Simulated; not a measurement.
ZnSiP2: transverse stress against strain

ZnSiP2 (chalcopyrite, I-42d, 18.267 Å³/atom and stress up to 0.01 GPa in the relaxed cell, c along z) under a strain ε along a (axis x), the other axes held. LDA in a plane-wave DFT program (PAW, default set), 420 eV, 9×9×9 Γ-centred mesh, Fermi-Dirac smearing 0.05 eV; ions are relaxed, or left where forces stay under 0.02 eV/Å, within the symmetry of each cell. Stress is positive for a compressed cell.

Here s stands for strain and y for stress zz.

```csv
strain (%),stress zz (GPa)
-3.00,?
-1.50,1.16
-0.75,0.57
0.00,0.01
0.75,-0.52
1.50,-1.02
```

Problem. Fit y against s with a straight line, and predict the withheld value at s = -3.00.

Solution. Means: s 0, y 0.040. About the means, the sum of products is -4.0875 and the sum of squares of s is 5.6250; the slope is their ratio. Least squares gives y = 0.040 - 0.7267·s. Residuals (row less fit): 0.030, -0.015, -0.030, -0.015, 0.030; standard error 0.032 (degrees of freedom: 3). The slope gives the elastic constant C13 = 73 ± 1 GPa (± standard error of the fit, which holds the terms cut off). At the withheld row, y = 0.040 - 0.7267 × (-3.00) = 2.220 GPa. The calculation gives 2.43 GPa, 0.210 GPa above the prediction (6.1 % of the range of y in the table with the withheld value filled in). The row lies outside the fitted rows, so this is an extrapolation. From the scatter of the fitted rows alone, a prediction at this place has a standard error of 0.054 GPa, so the miss is 3.9 times that.

A polynomial of degree 2 through the 8 other runs of the series gives 2.43 there, so most of the miss is curvature that the fit leaves out. Rows are the converged runs of the series near zero and its far end; series whose fitted rows scatter by over a few per cent of the range, as at a crossing or softening among them, aren't shown in this form, nor equations of state whose B0' disagrees with the runs' pressures. Most that stay on the fit to the last digits aren't either.
